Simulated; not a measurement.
A self-consistent single point of RbSrCO3F (P-6m2, 7 atoms in the cell) with the unnamed code

Computed with LDA (PW92), default PAW files made with PBE (plane waves; the unnamed code).

Input as run:

Unnamed-code input:
```yaml
crystal:
  lattice:
    - [5.390965, 0.000000, 0.000000]
    - [-2.695482, 4.668712, 0.000000]
    - [0.000000, 0.000000, 4.879866]
  atoms:
    - { symbol: Rb, position: [0.666667, 0.333333, 0.000000] }
    - { symbol: Sr, position: [0.000000, 0.000000, 0.500000] }
    - { symbol: C, position: [0.333333, 0.666667, 0.500000] }
    - { symbol: O, position: [0.473352, 0.946703, 0.500000] }
    - { symbol: O, position: [0.473352, 0.526648, 0.500000] }
    - { symbol: O, position: [0.053297, 0.526648, 0.500000] }
    - { symbol: F, position: [0.000000, 0.000000, 0.000000] }
basis:
  ecutwfc: 30.9 Ry
kpoints:
  mp_grid: { grid: [5, 5, 5] }
hamiltonian:
  xc: lda
  pseudopotentials: { kind: paw }
scf:
  occupations: { method: fermi_dirac, width: 0.0015 Ry }
output:
  forces: true
  eigenvalues: true
  stress: true
```

The program printed (abridged):

```
WARN the atoms were moved onto the symmetric positions of the space group found under crystal.symmetry.tolerance 1.0e-5 (fractional …
WARN dft: RAYON_NUM_THREADS=1 ignored (pool sized by the plan → 1); use --threads N
Pseudopotentials: kind: paw
Pseudopotential: Rb, paw, valence charge 9
Pseudopotential: Sr, paw, valence charge 10
Pseudopotential: C, paw, valence charge 4
Pseudopotential: O, paw, valence charge 6
Pseudopotential: F, paw, valence charge 7
Crystal: 7 atoms, lattice volume = 122.821 Å³
Basis set: ecut = 420.4159175005146 eV, 2387 PW (Γ)
Bands: 31, of which v1, the nominal top of the filled ones, is band 24 counted from 1 (23 counted from 0)
Symmetry: 12 space group operations
Space group: P-6m2 (ITA 187), of the structure as read, at distance tolerance 5.0e-5 Å
k-points: 15 of 125 (time reversal used)
PAW frozen core: Rb, regenerated for the run's functional, and the local potential with it
PAW frozen core: Sr, regenerated for the run's functional, and the local potential with it
PAW frozen core: C, regenerated for the run's functional, and the local potential with it
PAW frozen core: O, regenerated for the run's functional, and the local potential with it
PAW frozen core: F, regenerated for the run's functional, and the local potential with it
Initial density: superposition of atomic densities (neutral atoms: chi_scale 0, normalization atom), corrected by the library's trained network
Initial wavefunctions: pseudopotential atomic-orbital guess
Eigensolver: davidson
Functional: x = slater, c = lda
SCF iter   1: F=—  HF=-9324.391885 eV  |F-HF|=—  |Δ(HF+E_count)|=         —  Δρ=1.23e-2  dr2=1.55e-1  ethr=1.77e-3  ⟨swp⟩=8.7  Hψ=2667  notcnv=0
all-band conjugate gradients solve this SCF's bands
preconditioner: auto → Resta (q_TF=auto, 2.333 Å⁻¹)
SCF iter   2: F=—  HF=-9324.351809 eV  |F-HF|=—  |Δ(HF+E_count)|=   4.01e-2  Δρ=4.27e-3  dr2=1.24e-2  ethr=3.23e-4  ⟨swp⟩=2.4  Hψ=983  notcnv=0  defer=29
SCF iter   3: F=—  HF=-9324.348963 eV  |F-HF|=—  |Δ(HF+E_count)|=   2.85e-3  Δρ=1.72e-3  dr2=3.08e-3  ethr=2.58e-5  ⟨swp⟩=2.0  Hψ=838  notcnv=0  defer=29
SCF iter   4: F=—  HF=-9324.348592 eV  |F-HF|=—  |Δ(HF+E_count)|=   3.71e-4  Δρ=8.96e-4  dr2=9.09e-4  ethr=6.41e-6  ⟨swp⟩=2.0  Hψ=524  notcnv=0  defer=29
SCF iter   5: F=—  HF=-9324.348440 eV  |F-HF|=—  |Δ(HF+E_count)|=   1.52e-4  Δρ=2.42e-4  dr2=7.45e-5  ethr=1.89e-6  ⟨swp⟩=2.0  Hψ=616  notcnv=0  defer=29
SCF iter   6: F=—  HF=-9324.348438 eV  |F-HF|=—  |Δ(HF+E_count)|=   1.73e-6  Δρ=5.22e-5  dr2=5.37e-6  ethr=1.55e-7  ⟨swp⟩=2.0  Hψ=658  notcnv=0  defer=29
SCF iter   7: F=—  HF=-9324.348443 eV  |F-HF|=—  |Δ(HF+E_count)|=   4.64e-6  Δρ=1.37e-5  dr2=2.51e-7  ethr=1.12e-8  ⟨swp⟩=2.0  Hψ=610  notcnv=0  defer=29
SCF iter   8: F=-9324.348443 eV  HF=-9324.348443 eV  |F-HF|=1.23e-8  |Δ(HF+E_count)|=   1.82e-7  Δρ=3.91e-6  dr2=2.54e-8  ethr=2.08e-10  ⟨swp⟩=11.5  Hψ=2505  notcnv=0
SCF 1 converged in 8 iterations: F = -9324.348443 eV  dr2 = 2.54e-8
SCF converged after 8 iterations
Free energy (F): -9324.348443 eV
Harris-Foulkes:  -9324.348443 eV  (|F-HF|=1.23e-8)
Internal energy: -9324.348443 eV  (E = F + TS)
E sigma→0 (E₀):  -9324.348443 eV
Fermi energy:    5.308865 eV
--- Per-component energies (eV) ---
  E_band       = -322.171843
  E_kinetic    = 1254.369428
  E_local      = -3491.009190  (includes V_loc(G=0)·N_el)
  E_nonlocal   = 636.701554
  E_hartree    = 1141.025779
  E_xc         = -642.130404
  E_vxc        = -735.978602  (∫ρ·V_xc dr)
  E_paw        = -5841.388142  (= ΣΔE_a)
  E_vpaw       = -268.313728  (= ΣTr[D̂ρ^β])
  E_aug_tail   = 0.009498  (compensation charges beyond the density's cutoff)
  E_ewald      = -2382.959209
  E_core_change = 1.032243  (= ΣΔE_core)
  E_smearing   = -0.000000  (= −TS)
  E_closure    = -0.000000  (closes the sum)
  Σ components = -9324.348443   (vs F -9324.348443, Δ=0.00e0)
--- Forces (eV/Å), atoms counted from 1 ---
  atom   1  Rb    -0.00000000     0.00000000    -0.00000000
  atom   2  Sr    -0.00000000     0.00000000    -0.00000000
  atom   3  C      0.00000000    -0.00000000    -0.00000000
  atom   4  O     -0.00000006    -1.12304414     0.00000000
  atom   5  O     -0.97258473     0.56152212     0.00000000
  atom   6  O      0.97258479     0.56152202    -0.00000000
  atom   7  F      0.00000000     0.00000000     0.00000000
  max |Σ_I F_I| component: 1.13e-16 eV/Å
--- Stress (GPa, compression-positive) ---
       -7.875486      -0.000000       0.000000
       -0.000000      -7.875486       0.000000
        0.000000       0.000000      -5.258241
  P = ⅓ Tr σ = -7.0031 GPa (-70.031 kbar)
  The stress holds the Pulay correction. Without it, at fixed plane waves, as pw.x and ABINIT print it: P = -7.5808 GPa
--- Band table (eV; the first three rows and the last of 15) ---
  k-point 0: bands = ["-28.9554", "-21.3309", "-17.6594", "-17.2772", "-14.5572", "-14.5572", "-11.1846", "-11.0849", "-11.0849", "-5.4884", "-5.4884", "-5.4515", "-4.0453", "-1.8757", "-1.8757", "-1.7599", "0.8186", "0.8186", "1.0107", "2.0098", [...]
  k-point 1: bands = ["-28.9532", "-21.3289", "-17.6619", "-17.3353", "-14.5561", "-14.5561", "-11.0818", "-11.0818", "-11.0219", "-5.5981", "-5.4913", "-5.4913", "-3.8316", "-1.9033", "-1.9033", "-1.8410", "0.6453", "0.7783", "0.7783", "2.0033", [...]
  k-point 2: bands = ["-28.9495", "-21.3257", "-17.6661", "-17.4255", "-14.5543", "-14.5543", "-11.0769", "-11.0769", "-10.7530", "-5.7834", "-5.4959", "-5.4959", "-3.5228", "-1.9859", "-1.9473", "-1.9473", "0.0897", "0.7136", "0.7136", "1.9953", [...]
  k-point 14: bands = ["-28.9471", "-21.3211", "-17.6913", "-17.4344", "-14.7038", "-14.5525", "-10.9478", "-10.8734", "-10.7490", "-5.5638", "-5.5518", "-5.4823", "-3.3617", "-2.2263", "-1.9059", "-1.8529", "0.0627", "0.6079", "0.8275", "1.1100", [...]
```

The run converged in 8 iterations.

The starting cell comes from a database of computed structures (which also holds hypothetical and non-ambient phases and stackings), without a prior relaxation at this level. Its lattice was rescaled by up to half a per cent. With a pressure of about -7 GPa the cell is away from its equilibrium volume at this level. Forces in this geometry exceed 1 eV/Å. The unnamed code's pressure includes its estimate of the finite-basis (Pulay) stress. Without the estimate this run gives -7.58 GPa.
